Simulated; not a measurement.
A structure of (Ti,W)N alloy cell TiWN2 (rock salt start) off equilibrium:

```
CELL_PARAMETERS angstrom
      0.00311     4.32318     4.32385
      4.32318     0.00311     4.32385
      4.32629     4.32629     0.00000
ATOMIC_POSITIONS crystal
  W  0.00000 0.00000 0.00000
  Ti 0.00000 0.00000 0.50000
  Ti 0.00000 0.50000 0.00000
  W  0.00000 0.50000 0.50000
  W  0.50000 0.00000 0.00000
  Ti 0.50000 0.00000 0.50000
  W  0.50000 0.50000 0.00000
  Ti 0.50000 0.50000 0.50000
  N  0.24537 0.24537 0.25463
  N  0.25463 0.25463 0.74537
  N  0.25000 0.75000 0.26115
  N  0.25000 0.75000 0.74688
  N  0.75000 0.25000 0.25312
  N  0.75000 0.25000 0.73885
  N  0.74537 0.74537 0.25463
  N  0.75463 0.75463 0.74537
```

Computed with PBE (plane waves to 420 eV, PAW). No spin–orbit coupling; the runs are not spin-polarised. Its k-point mesh 5×5×5, Fermi–Dirac width 0.05 eV.

Q: What forces act on the atoms (eV/Å, in the order given), and what is the pressure?

A: 
```
atom      Fx      Fy      Fz
----  ------  ------  ------
W1     0.000   0.000   0.000
Ti2    0.000   0.000   0.000
Ti3    0.000   0.000   0.000
W4     0.000   0.000   0.000
W5     0.000   0.000   0.000
Ti6    0.000   0.000   0.000
W7     0.000   0.000   0.000
Ti8    0.000   0.000   0.000
N9     0.000   0.000   0.151
N10    0.000   0.000  -0.151
N11   -0.297  -0.297   0.000
N12   -0.188  -0.188   0.000
N13    0.188   0.188   0.000
N14    0.297   0.297   0.000
N15    0.000   0.000   0.151
N16    0.000   0.000  -0.151
```

Pressure: -6.26 GPa.
